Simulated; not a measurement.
Here is the system:

End structure of OH on monolayer 1H MoS2, one in a 3x3 cell, started at the site 'top S':

```yaml
crystal:
  lattice:
    - [9.55396, 0.00000, 0.00000]
    - [-4.77698, 8.27397, 0.00000]
    - [0.00000, 0.00000, 22.50000]
  atoms:
    - { symbol: Mo, position: [0.11168, 0.22219, 0.50086] }
    - { symbol: Mo, position: [0.11089, 0.55526, 0.49984] }
    - { symbol: Mo, position: [0.11082, 0.88885, 0.49961] }
    - { symbol: Mo, position: [0.44394, 0.22253, 0.50033] }
    - { symbol: Mo, position: [0.44444, 0.55556, 0.50000] }
    - { symbol: Mo, position: [0.44400, 0.88864, 0.50005] }
    - { symbol: Mo, position: [0.77777, 0.22200, 0.50018] }
    - { symbol: Mo, position: [0.77762, 0.55527, 0.49972] }
    - { symbol: Mo, position: [0.77770, 0.88861, 0.50006] }
    - { symbol: S, position: [0.22311, 0.11412, 0.56950] }
    - { symbol: S, position: [0.22244, 0.44615, 0.56958] }
    - { symbol: S, position: [0.22208, 0.77702, 0.56946] }
    - { symbol: S, position: [0.55575, 0.11038, 0.56970] }
    - { symbol: S, position: [0.55670, 0.44577, 0.56952] }
    - { symbol: S, position: [0.55537, 0.77762, 0.56949] }
    - { symbol: S, position: [0.88769, 0.11036, 0.56979] }
    - { symbol: S, position: [0.88883, 0.44458, 0.56935] }
    - { symbol: S, position: [0.88795, 0.77672, 0.56942] }
    - { symbol: S, position: [0.22213, 0.11169, 0.43053] }
    - { symbol: S, position: [0.22204, 0.44357, 0.43068] }
    - { symbol: S, position: [0.22193, 0.77770, 0.43039] }
    - { symbol: S, position: [0.55530, 0.11119, 0.43078] }
    - { symbol: S, position: [0.55487, 0.44386, 0.43046] }
    - { symbol: S, position: [0.55546, 0.77785, 0.43057] }
    - { symbol: S, position: [0.88941, 0.11114, 0.43089] }
    - { symbol: S, position: [0.88859, 0.44367, 0.43042] }
    - { symbol: S, position: [0.88884, 0.77785, 0.43032] }
    - { symbol: O, position: [0.22562, 0.17788, 0.64808] }
    - { symbol: H, position: [0.27102, 0.12091, 0.66972] }
```

Model: 29-atom slab, 2x2x1 mesh, Fermi-Dirac 0.01 eV, dipole correction, single point; no symmetry held, on the structure that PBE left; spin-polarised, ending with about 1.0 μB a cell; orders that need a larger cell were not tried, no spin-orbit, no U, no dispersion correction. The program's check for a lower electronic state was not made. At the end it is bonded to S. In PBE it is, or lies within 0.03 eV of, the lowest of the starts that converged; the order may differ at this level.

A negative adsorption energy means that the adsorbate is more stable on the surface than in its reference.

**Question.** What adsorption energy against H2O(g) − ½ H2(g) at the same level does r2SCAN, at the PBE geometry and the start's symmetry give?

**Answer.** 2.53 eV

**Question.** Give the change of the step from the bottom to the top vacuum level, against the clean slab at the level r2SCAN, at the PBE geometry and the start's symmetry.

**Answer.** -0.12 eV
